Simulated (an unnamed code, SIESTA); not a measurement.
LaAlH6 (R-3m, 8 atoms in the cell) computed with different codes at matched settings

Self-consistent single point.

```
CELL_PARAMETERS angstrom
      3.27429     1.89041     2.10762
     -3.27429     1.89041     2.10762
      0.00000    -3.78082     2.10762
ATOMIC_POSITIONS crystal
  La 0.50000 0.50000 0.50000
  Al 0.00000 0.00000 0.00000
  H  0.93995 0.29183 0.29183
  H  0.06005 0.70817 0.70817
  H  0.29183 0.93995 0.29183
  H  0.70817 0.06005 0.70817
  H  0.29183 0.29183 0.93995
  H  0.70817 0.70817 0.06005
```

Shared settings, as the unnamed code writes them: kpoints.mp_grid.grid = 6 6 6; magnetization.spin_orbit = true; scf.occupations.method = fixed. Potentials and cutoffs stand in the table.

```
code                                                                                                                                                               model  pressure (GPa)  largest force (eV/Å)  gap on the mesh (eV)       cutoff
------  ----------------------------------------------------------------------------------------------------------------------------------------------------------------  --------------  --------------------  --------------------  -----------
unnamed                                                                                                         PBEsol with spin-orbit coupling, PAW files made with PBE           -2.46                 0.193                 2.284      default
SIESTA  GGA PBEsol with spin-orbit coupling, numerical atomic orbitals DZP, PseudoDojo PBEsol fully relativistic norm-conserving potentials (rewritten from UPF to PSML)               –                 0.232                 1.760  grid 350 Ry
```

A dash marks a value that a program does not give, or that is left out as unsure.

Gaps are read on the mesh.

The spread over the programs that give each value: largest force within 0.039 eV/Å; gap on the mesh within 0.524 eV.

SIESTA uses small atom-centred bases, whose incompleteness enters pressures, forces and empty levels differently from a plane-wave cutoff.

The starting cell comes from a database of computed structures (which also holds hypothetical and non-ambient phases and stackings), without a prior relaxation at this level. Its lattice was rescaled by a random factor within 2.5 % of one.

Keys are those of the unnamed code.
